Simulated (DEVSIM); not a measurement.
Structure: TaN/Ta2O5/p-Si capacitor, at 400 K.

| layer (left to right) | material | thickness (nm) | Na (cm⁻³) |
|---|---|---|---|
| 1 | Ta2O5 | 5.40 | - |
| 2 | Si | 3700 | 2.4e16 |

Metal gate on the left, work function 4.4 eV. Fixed charge at the semiconductor interface -1.5e11 cm⁻² (in units of +e); no interface traps.

The device is made up for the run: typed textbook-type constants, with dimensions and the other settings drawn at random. Values at 300 K; Nc and Nv go as T^1.5, mobilities as T to minus their exponent, the gap by Varshni's rule with the affinity fixed.

| parameter | Ta2O5 | Si |
|---|---|---|
| gap (eV) | 4.4 | 1.124 |
| affinity (eV) | 3.3 | 4.05 |
| permittivity | 24 | 11.7 |
| Nc (cm⁻³) | - | 2.86e19 |
| Nv (cm⁻³) | - | 3.1e19 |
| Varshni α (eV/K) | - | 0.000473 |
| Varshni β (K) | - | 636 |

Model (solved in DEVSIM): 1D Poisson equation in equilibrium, Boltzmann statistics, complete ionisation; no quantum confinement or tunnelling. Metal contacts follow the ideal Schottky-Mott rule: no Fermi-level pinning, no interface dipoles.

Base results: threshold voltage (band bending 2φF) (V) 0.11; capacitance of the dielectric stack (μF/cm²) 3.94; flat-band voltage (V) -0.48; minimum of the low-frequency capacitance (μF/cm²) 0.0694.

Question: What follows from this one change: Ta2O5 thickness 0.0054 → 0.0022 μm?

Answer: threshold voltage (band bending 2φF) 0.11 → 0.10 V; capacitance of the dielectric stack 3.94 → 9.66 μF/cm²; flat-band voltage little changed (-0.48 V); minimum of the low-frequency capacitance little changed (0.0703 μF/cm²).

Question: What follows from this one change: interface trap density 0 → 2e+12 cm^-2 eV^-1?

Answer: threshold voltage (band bending 2φF) little changed (0.12 V); capacitance of the dielectric stack little changed (3.94 μF/cm²); flat-band voltage -0.48 → -0.52 V; minimum of the low-frequency capacitance 0.0694 → 0.356 μF/cm².

Question: What follows from this one change: fixed charge -1.5e+11 → -8.55e+12 cm^-2?

Answer: threshold voltage (band bending 2φF) 0.11 → 0.46 V; capacitance of the dielectric stack little changed (3.94 μF/cm²); flat-band voltage -0.48 → -0.14 V; minimum of the low-frequency capacitance 0.0694 → 0.0712 μF/cm².

Question: What follows from this one change: substrate doping 2.4e+16 → 1.2e+16 cm^-3?

Answer: threshold voltage (band bending 2φF) 0.11 → 0.08 V; capacitance of the dielectric stack little changed (3.94 μF/cm²); flat-band voltage -0.48 → -0.45 V; minimum of the low-frequency capacitance 0.0694 → 0.0528 μF/cm².

Question: What follows from this one change: gate work function 4.4 → 4.55 eV?

Answer: threshold voltage (band bending 2φF) 0.11 → 0.26 V; capacitance of the dielectric stack little changed (3.94 μF/cm²); flat-band voltage -0.48 → -0.33 V; minimum of the low-frequency capacitance 0.0694 → 0.0716 μF/cm².

Question: What follows from this one change: temperature 400 → 450 K?

Answer: threshold voltage (band bending 2φF) 0.11 → 0.07 V; capacitance of the dielectric stack little changed (3.94 μF/cm²); flat-band voltage -0.48 → -0.42 V; minimum of the low-frequency capacitance 0.0694 → 0.0825 μF/cm².
